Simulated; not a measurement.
**GaN: response to strain**

Base system: GaN in the wurtzite structure (space group P6_3mc, No. 186; a = 3.219 Å, c = 5.244 Å). Axes: x lies along a and z along c of the hexagonal cell.

Strains are applied to the cell and any free atomic positions relax; under biaxial strain the out-of-plane vector relaxes too; under stress the whole cell relaxes.

Calculations: PBE (PAW, no SOC), earlier PAW set.

Candidates:
(a) biaxial strain −3.37 %, plane normal [001], relaxed out of plane
(b) uniaxial stress, 1 GPa compression along x
(c) tensor shear ε_xy = −2.34 %

For the base:

- Band gap = 1.71 eV

Question: Order them by band gap, lowest first.

Answer: (c) tensor shear ε_xy = −2.34 % (1.56 eV), (b) uniaxial stress, 1 GPa compression along x (1.70 eV), (a) biaxial strain −3.37 %, plane normal [001], relaxed out of plane (1.80 eV)

Stability under load was not tested beyond the relaxation.
